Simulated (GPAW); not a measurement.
Input and output of a self-consistent single point for YN (Fm-3m, 2 atoms in the cell) (GPAW).

Method of the run: PBE, GPAW PAW datasets PBE (gpaw-data 1.0.1) (plane waves; GPAW).

```
CELL_PARAMETERS angstrom
      0.00000     2.48949     2.48949
      2.48949     0.00000     2.48949
      2.48949     2.48949     0.00000
ATOMIC_POSITIONS crystal
  Y  0.00000 0.00000 0.00000
  N  0.50000 0.50000 0.50000
```

Reference input (self-consistent single point, DFT PBE, plane waves, GPAW PAW datasets PBE (gpaw-data 1.0.1)): mode = pw; ecut = 900 eV; xc = PBE; kpts = 11 11 11; mesh shift (steps) = 0 0 0; occupations.name = methfessel-paxton; occupations.width = 0.1 eV; occupations.order = 0; nbands = -4; convergence.forces = 0.001 eV/Å; convergence.bands = -2; symmetry.symmorphic = false. This run's input differs from it in these lines:

```diff
@@ -14,3 +14,3 @@
             xc='PBE',
-            kpts=(11, 11, 11),
+            kpts=(15, 15, 15),
             occupations={'name': 'methfessel-paxton', 'width': 0.1, 'order': 0},
```

Output (repeated stretches shortened):

```
     iter     time        total  log10-change:
                         energy   eigst   dens  force
iter:   1 --:--:--   -18.606489   +0.33
iter:   2 --:--:--   -17.906763   -0.80  -0.84
iter:   3 --:--:--   -16.553655   -0.03  -0.91
iter:   4 --:--:--   -16.573090   -1.13  -1.30
iter:   5 --:--:--   -16.580960   -1.17  -1.37
iter:   6 --:--:--   -16.568170   -1.07  -1.87
iter:   7 --:--:--   -16.567582   -1.93  -2.35
iter:   8 --:--:--   -16.563945c  -2.40  -2.36
iter:   9 --:--:--   -16.561991c  -2.75  -2.37
iter:  10 --:--:--   -16.562171c  -3.10  -2.49
iter:  11 --:--:--   -16.561130c  -2.74  -2.46
iter:  12 --:--:--   -16.561014c  -3.54  -3.06
iter:  13 --:--:--   -16.561013c  -3.85  -3.82
iter:  14 --:--:--   -16.561014c  -4.08  -4.31c
iter:  15 --:--:--   -16.561014c  -4.18  -4.38c
iter:  16 --:--:--   -16.561014c  -4.34  -4.39c
iter:  17 --:--:--   -16.561014c  -4.56  -4.50c
iter:  18 --:--:--   -16.561014c  -4.65  -4.67c
   [... 29 lines left out ...]
iter:  48 --:--:--   -16.561014c  -7.31  -7.67c
iter:  49 --:--:--   -16.561014c  -7.31  -7.72c
iter:  50 --:--:--   -16.561014c  -7.32  -7.83c
iter:  51 --:--:--   -16.561014c  -7.38  -7.94c
iter:  52 --:--:--   -16.561014c  -7.47c -8.09c
iter:  53 --:--:--   -16.561014c  -7.63c -8.15c -28.23c
Converged after 53 iterations.

Dipole moment: (-0.000000, 0.000000, 0.000000) |e|*Ang

Energy contributions relative to reference atoms: (reference = -93573.105437)

Kinetic:         +9.285103
Potential:      -10.658101
External:        +0.000000
XC:             -15.048078
Entropy (-ST):   -0.000012
Local:           -0.139932
SIC:             +0.000000
--------------------------
Free energy:    -16.561019
Extrapolated:   -16.561014

Showing only first 2 kpts
 Kpt  Band  Eigenvalues  Occupancy
  0     6      7.88019    1.96763
  0     7      7.88020    1.96762
  0     8     10.95124    0.00000
  0     9     10.95124    0.00000

  1     6      7.78728    1.99945
  1     7      7.78729    1.99945
  1     8     10.75727    0.00000
  1     9     11.21648    0.00000

Fermi level: 8.03151

Gap: 0.320 eV
Transition (v -> c):
   [... lines left out ...]
Direct/indirect transitions are different
Direct gap: 0.754 eV
Transition at: (s=0, k=112, n=7, [0.47, 0.47, 0.00])
Energy (eV): -16.561014

Forces in eV/Ang:
  0 Y     0.00000   -0.00000   -0.00000
  1 N    -0.00000    0.00000    0.00000

Stress tensor:
     0.044694    -0.000000    -0.000000
    -0.000000     0.044694     0.000000
    -0.000000     0.000000     0.044694
Stress (GPa, Voigt): [ 7.1608  7.1608  7.1608  0.     -0.     -0.    ]
```

The run converged in 53 iterations. GPAW prints stress with tension positive. Against the reference run the free energy is nearly the same (within 1 meV/atom) and the gap on the mesh goes from 0.336 to 0.320 eV.

At such cutoffs GPAW's stress carries a finite-basis (Pulay) error, which enters relaxed cells too; its log prints stress with tension positive.

The starting cell comes from a database of computed structures (which also holds hypothetical and non-ambient phases and stackings), without a prior relaxation at this level. Its lattice was rescaled by a random factor within 2.5 % of one.

Cost on one core of a shared machine: roughly 2 min.
